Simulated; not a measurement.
An input (HSE06, PAW, cutoff 420 eV, no SOC):

Input:
```yaml
crystal:
  lattice:
    - [0, 2.9917550708, 2.9917550708]
    - [2.9917550708, 0, 2.9917550708]
    - [2.9917550708, 2.9917550708, 0]
  atoms:
    - { symbol: Ag, position: [0.5, 0.5, 0.5] }
    - { symbol: I, position: [0, 0, 0] }
basis: { ecutwfc: 420, ecutrho_ratio: 4, xc_grid: 2, fft_grid_basis: typed }
kpoints: { mp_grid: { grid: [6, 6, 6] } }
hamiltonian:
  xc: hse06
  dispersion: none
  pseudopotentials: { kind: paw }
scf: { occupations: { method: fermi_dirac, width: 0.01 } }
output: { eigenvalues: true, eigenstates: { kpoints: [[0.5, 0.5, 0.5], [0.5, 0, 0.5], [0, 0, 0], [0.375, 0.375, 0.75]] } }
```

**Question.** Which symmetry and how many k-points will the program report, and about how many plane waves at Γ?

**Answer.** Space group Fm-3m (ITA 225) with 48 operations, k-points 16 of 216, and 1037 plane waves at Γ.

Single points use the geometry relaxed with PBE-D3(BJ). The hybrid gap comes from the SCF mesh plus the semilocal run's edge points and a few special points and is an upper bound. The cells carry an imposed strain or load. Stability against distortions was not tested. The cell was made from AgI in the rock salt structure (space group Fm-3m, No. 225; a model cell, its experimental status unchecked) by this change: isotropic strain −0.79 %. This is not the structure that AgI has at room temperature and ambient pressure.
